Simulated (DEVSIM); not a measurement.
System: Mo/Ta2O5/p-Ge capacitor, at 400 K.

```csv
layer (left to right),material,thickness (nm),Na (cm⁻³)
1,Ta2O5,14.0,-
2,Ge,1700,1.2e17
```

Metal gate on the left, work function 4.6 eV. Fixed charge at the semiconductor interface -4e11 cm⁻² (in units of +e); no interface traps.

The device is made up for the run: typed textbook-type constants, with dimensions and the other settings drawn at random. Values at 300 K; Nc and Nv go as T^1.5, mobilities as T to minus their exponent, the gap by Varshni's rule with the affinity fixed.

```csv
parameter,Ta2O5,Ge
gap (eV),4.4,0.664
affinity (eV),3.3,4
permittivity,24,16
Nc (cm⁻³),-,1.04e19
Nv (cm⁻³),-,6e18
Varshni α (eV/K),-,0.000477
Varshni β (K),-,235
```

Simulated with DEVSIM: 1D Poisson equation in equilibrium, Boltzmann statistics, complete ionisation; no quantum confinement or tunnelling. Metal contacts follow the ideal Schottky-Mott rule: no Fermi-level pinning, no interface dipoles.

The substrate doping was swept, all else fixed.

```tsv
substrate doping (cm^-3)	minimum of the low-frequency capacitance (μF/cm²)	threshold voltage (band bending 2φF) (V)	flat-band voltage (V)
6e15	0.134	0.38	0.27
1.2e16	0.147	0.41	0.25
2.4e16	0.166	0.45	0.22
6e16	…	…	0.19
1.2e17	0.244	0.56	0.17
2.4e17	0.297	0.63	0.14
```

**Question.** Fill in the missing entries.

**Answer.** 
- 6e16, minimum of the low-frequency capacitance (μF/cm²): 0.206
- 6e16, threshold voltage (band bending 2φF) (V): 0.50
